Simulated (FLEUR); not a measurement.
## Short convergence ladders for Zr (P-3m1, 2 atoms in the cell)

```xyz
2
Lattice="1.6231 -2.8112 0.0000 1.6231 2.8112 0.0000 0.0000 0.0000 5.1757" Properties=species:S:1:pos:R:3 pbc="T T T"
Zr     1.6231     0.9371     1.3439
Zr     1.6231    -0.9371     3.8818
```

Base method: PBE, all-electron FLAPW (FLEUR), scalar-relativistic valence run with FLEUR.

Base settings: Kmax = 3.8 1/bohr; GmaxXC = 11.4 1/bohr; xcFunctional = pbe; jspins = 1; l_soc = F; mode = hist; fermiSmearingEnergy = 0.00367493 Htr; mesh (inpgen div1-3) = 5 5 3; inpgen gamma flag = false; Gmax = 11.4 1/bohr.

Core times come from one kind of shared machine, to one figure; runs under 30 s give none.

**The k-point mesh**

Moved along: kpt_gamma.

The second cell is the first with its lattice scaled by 0.98.

Only quantities that move along the ladder and can be compared are tabulated.

```tsv
kpt_div	free energy less the last step's (meV/atom)	energy of the compressed cell less the first (meV/atom)
2 2 1	-412.90	-5.34
3 3 2	-47.10	11.56
4 4 3	29.12	27.96
5 5 3	-2.06	23.91
6 6 4	0.68	19.03
12 12 7	0.00	21.49
```

Coarsest kpt_div that holds the energy of the compressed cell less the first within 2 meV/atom: not settled: the last two steps still differ by 2.5 meV/atom, over half the tolerance, so the ladder does not show it.

Coarsest kpt_div that holds the free energy within 5 meV/atom of the last step, with all finer ones: 5 5 3; the step before is off by 29 meV/atom.

**The k-point mesh at a smearing width of 0.05 eV**

In this ladder: fermiSmearingEnergy = 0.00183747 Htr. Moved along: kpt_gamma.

Only quantities that move along the ladder and can be compared are tabulated.

| kpt_div | free energy less the last step's (meV/atom) | core time / last (rough) |
|---|---|---|
| 4 4 3 | 33.84 | – |
| 6 6 4 | 4.11 | – |
| 9 9 5 | -2.46 | 0.09 |
| 13 13 7 | 0.43 | 0.2 |
| 15 15 9 | -0.46 | 0.4 |
| 23 23 13 | 0.00 | 1 |

Coarsest kpt_div that holds the free energy within 5 meV/atom of the last step, with all finer ones: 6 6 4; the step before is off by 34 meV/atom.

**The width of Gaussian smearing**

In this ladder: mode = gauss; kpt_div = 8 8 5; kpt_gamma = true.

Narrow widths need finer meshes than wide ones, so the last steps can hold mesh noise.

Only quantities that move along the ladder and can be compared are tabulated; pressure and forces are left out, as mesh noise rules them at narrow widths.

```csv
fermiSmearingEnergy,total energy (no entropy term) less the last step's (meV/atom)
0.0367493 Htr,370.54
0.0183747 Htr,80.38
0.0110248 Htr,21.56
0.00367493 Htr,0.00
```

Widest fermiSmearingEnergy that holds the total energy (no entropy term) within 5 meV/atom: not settled: the last two steps still differ by 22 meV/atom, over half the tolerance, so the ladder does not show it.

On the base run: the starting cell has typed, rounded lattice constants, without a prior relaxation at this level. Its lattice was rescaled by up to half a per cent. One atom was moved a little off its site on purpose. Values depend on the basis (sphere radii, cutoffs, local orbitals), which need not be converged.

Left out of this page: 2 runs of the series outside the window shown, repeating another row's setting, or not comparable.
